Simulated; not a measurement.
Functionals compared on a constructed model of the (111) surface of fcc Ag, a pseudomorphic layer of Ru in the host's stacking (bottom of the slab: a bare face, its two planes held), in the program (plane waves, PAW). The structure was relaxed with PBE; the other rows are single points on it. Cutoff 420 eV (500 eV for r2SCAN).

Set-up: 7 atoms, 14.5 Å thick at the start with caps and adatoms; mesh 15x15x1; 0.1 eV smearing; dipole correction on; 2 atoms held, the rest relaxed; start symmetry kept, larger cells not searched; no spin, no spin-orbit, no U. In PBE it is, or lies within 0.01 eV a 1x1 cell of, the lowest of the 2 structures of its composition computed so far; subsurface sites and larger cells were not tried. These notes are the PBE run's.

```
functional  work function of the top face (eV)  rough cost of the single point
----------  ----------------------------------  ------------------------------
PBE                                       5.34                               –
RPBE                                      5.18         roughly 18 core-seconds
r2SCAN                                    5.41  around 40 core-seconds (rough)
```

The program is an electronic-structure code.
